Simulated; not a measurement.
**Ba(Zr,Sn)S3: Ba4Sn3ZrS12**

A 20-atom cell of Ba(Zr,Sn)S3 started in the GdFeO3-type perovskite structure, site fractions Zr 0.250, Sn 0.750, short-range order -0.33 in the first shell of the mixed sites (0 is random, a negative value favours unlike neighbours), space group P-1 at the end.

Levels used, each named beside its values: PBE (plane waves to 420 eV, PAW); PBE with spin-orbit coupling (plane waves to 420 eV, PAW); HSE06 (plane waves to 420 eV, PAW). Geometries and values that name no level are of the first. Values not marked SOC have no spin–orbit coupling. Its k-point mesh 3×3×2, Fermi–Dirac width 0.01 eV. HSE06 ran on meshes of its own (2×2×2); its edges and gaps are taken over the mesh and over extra points off it, mostly where PBE has its edges.

volume per atom: 25.70 Å³
Ba–S bonds: 3.278 Å on average, from 3.122 to 3.498 (32)
S–Sn bonds: 2.606 Å on average, from 2.580 to 2.655 (18)
Ba–Sn distances (cation to cation, not bonds; only the 10 shortest, further neighbours are left out): 4.092 Å on average, from 3.985 to 4.257 (10)
Ba–Zr distances (cation to cation, not bonds; only the 6 shortest, so the two averages aren't comparable): 4.232 Å on average, from 4.011 to 4.416 (6)
check of the structure type: not passed: over a tenth of the atoms count other neighbours than the ideal type within 1.2 times their shortest bond (scaled by covalent radii), so no mixing enthalpy is given
PBE gap over the mesh and listed points off it: 0.69 eV
HSE06 gap (2×2×2 mesh): 1.35 eV
PBE+SOC gap between edges on the 3×3×2 mesh: 0.80 eV (PBE without SOC on the same mesh: 0.81 eV, so SOC narrows the gap slightly; the 0.69 eV above has an edge off this mesh and isn't comparable)

```xyz
20
Lattice="-0.0179 0.0033 7.0494 7.2144 0.0549 -0.0185 0.0756 10.1056 0.0046" Properties=species:S:1:pos:R:3 pbc="T T T"
Ba     0.5326     2.5563     0.1633
Ba     6.7394     7.6075     6.8722
Ba     3.1463     7.5703     3.6054
Ba     4.1257     2.5935     3.4300
Sn    -0.0090     0.0016     3.5247
Sn     3.6072     0.0275    -0.0093
Zr     3.6450     5.0803    -0.0070
Sn     0.0288     5.0544     3.5270
S      7.2732     2.5880     4.1057
S     -0.0012     7.5757     2.9297
S      3.6443     7.5821     0.4955
S      3.6278     2.5817     6.5399
S      1.4893     9.6764     5.6386
S      5.7827     0.4874     1.3969
S      2.1911     0.4533     2.1086
S      5.0809     9.7105     4.9268
S      5.0786     5.4497     4.9617
S      2.1934     4.7141     2.0737
S      5.7783     4.7109     1.4153
S      1.4937     5.4529     5.6201
```
